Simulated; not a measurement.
**ZnSnP2 (I-42d, No. 122, 8 atoms in the cell; start mp-4175)**

These are r²SCAN+rVV10 (PAW) values and carry that method's errors.

Settings: plane-wave cutoff 500 eV, 10×10×10 k mesh, Fermi–Dirac smearing 0.05 eV, scalar-relativistic PAW data made under PBE.

Cell (relaxed at this level):

SnZnP$_{2}$ is modelled in the tetragonal space group I-42d (No. 122), the chalcopyrite structure, Pearson symbol tI16. Lattice parameters: a = b = 5.631 Å, c = 11.285 Å, α = β = γ = 90.00°. Zn on 4a is coordinated by 4 P at 2.370 Å (tetrahedral). Sn on 4b is coordinated by 4 P at 2.515 Å (tetrahedral). P on 8d is surrounded by 2 Zn at 2.370 Å and 2 Sn at 2.515 Å (tetrahedral). (Neighbours: up to the widest gap in distance over summed covalent radii, below 1.35, at either atom; cation-cation and far metal-metal contacts left out.)
(The calculation used a cell of 8 atoms; values per cell refer to that cell.)

| Property | Result |
|---|---|
| band gap | 1.28 eV (on the SCF k mesh) |

Note: the relaxation could not lower the start's symmetry, so the cell can be a saddle point above a distorted one.

Spin–orbit coupling is not included.

It cost about 8 core-minutes (a rough figure) of CPU time.

A start named mp-… is a Materials Project structure, which need not be a measured phase.
